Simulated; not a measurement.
Computed with PBE (plane waves to 420 eV, PAW).

Host crystal: wurtzite GaN, with a band gap (PBE, scalar-relativistic without spin-orbit coupling).

Plane-averaged electrostatic potential energy along the normal, in eV from the highest filled level, for S on the (0001) surface of wurtzite GaN (2x2 with 3 H on 4 top atoms; a constructed slab, bottom: 3 H on 4 bottom sites), one in a cell of 36 Å², started at the site 'hollow H':

(z (Å), V (eV)): (5.28, 3.38); (5.57, 3.38); (5.87, 3.38); (6.16, 3.38); (6.45, 3.38); (6.75, 3.37); (7.04, 3.37); (7.33, 3.37); (7.63, 3.37); (7.92, 3.36); (8.21, 3.34); (8.51, 3.30); (8.80, 3.21); (9.09, 2.97); (9.39, 2.26); (9.68, 1.01); (9.97, 0.96); (10.27, -2.41); (10.56, -8.64); (10.85, -11.75); (11.15, -9.93); (11.44, -7.19); (11.73, -5.45); (12.03, -2.47); (12.32, 0.67); (12.61, 1.00); (12.91, -3.14); (13.20, -9.09); (13.49, -11.35); (13.79, -9.09); (14.08, -6.71); (14.37, -5.03); (14.67, -1.97); (14.96, 1.02); (15.25, 1.02); (15.55, -3.43); (15.84, -9.25); (16.13, -11.08); (16.43, -8.67); (16.72, -6.49); (17.01, -4.79); (17.31, -1.66); (17.60, 1.21); (17.89, 0.97); (18.19, -3.67); (18.48, -9.38); (18.77, -10.92); (19.07, -8.41); (19.36, -6.34); (19.65, -4.59); (19.95, -1.43); (20.24, 1.28); (20.53, 0.75); (20.83, -4.20); (21.12, -9.29); (21.41, -10.41); (21.71, -7.74); (22.00, -5.55); (22.29, -3.58); (22.59, -0.63); (22.88, 2.39); (23.17, 3.40); (23.47, 2.59); (23.76, 2.37); (24.05, 2.45); (24.35, 2.60); (24.64, 3.87); (24.93, 5.33); (25.23, 6.04); (25.52, 6.31); (25.81, 6.42); (26.11, 6.46); (26.40, 6.47); (26.69, 6.48); (26.99, 6.48); (27.28, 6.48); (27.57, 6.48); (27.87, 6.48); (28.16, 6.48); (28.45, 6.48); (28.75, 6.48)

Set-up: 47 atoms, 13.8 Å thick at the start with caps and adatoms under the adsorbate (thin: gaps and levels are the slab's own); mesh 4x4x1; 0.01 eV smearing; dipole correction on; 23 atoms held, the rest relaxed; no symmetry held; spin-polarised, no spin-orbit, no U, no dispersion correction. The starting moment vanished. At the end it is bonded to Ga. In PBE it is, or lies within 0.03 eV of, the lowest of the starts that converged.

The surface cell has an area of 35.88 Å². What dipole along the normal does the step between the two vacuum levels imply?

the top vacuum level lies 3.11 eV above the bottom one; p = −ε₀ A ΔV (ε₀ = 0.005526 e/(V·Å)) gives -0.62 e·Å a cell.
